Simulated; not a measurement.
Base system: ZrO$_{2}$ in the fluorite structure (space group Fm-3m, No. 225; a = 5.089 Å).

All numbers come from DFT with r2SCAN, PAW potentials and a 500 eV plane-wave cutoff, no spin-orbit coupling, earlier PAW set.

Base values:

The valley order comes out as Γ 3.89 eV; a point along ⟨110⟩, about 0.8 Å⁻¹ from Γ 4.29 eV; X along ⟨100⟩ 4.29 eV; L along ⟨111⟩ 4.49 eV and the smallest direct gap is 4.29 eV.

Perturbation: hydrostatic tension (pressure −2 GPa).

Task: Estimate the effect on the valley order and smallest direct gap.

Result: The valley order (the lowest conduction-band minima on the path, energy above the VBM, named in the base's zone) becomes Γ 3.86 eV; X along ⟨100⟩ 4.26 eV; a point along ⟨110⟩, about 0.8 Å⁻¹ from Γ 4.26 eV; L along ⟨111⟩ 4.46 eV (base: Γ 3.89 eV; a point along ⟨110⟩, about 0.8 Å⁻¹ from Γ 4.29 eV; X along ⟨100⟩ 4.29 eV; L along ⟨111⟩ 4.49 eV); X and the ⟨110⟩ point are level to within about 0.01 eV in both cells, so the order in which these two are listed carries no meaning, and the valley order is in effect unchanged; the smallest direct gap shrinks by 0.03 eV (4.29 eV → 4.26 eV).

Load acts through the strain it causes; cell and atoms are relaxed under it. Whether these cells are dynamically stable was not tested. This is not the structure that ZrO2 has at room temperature and ambient pressure.
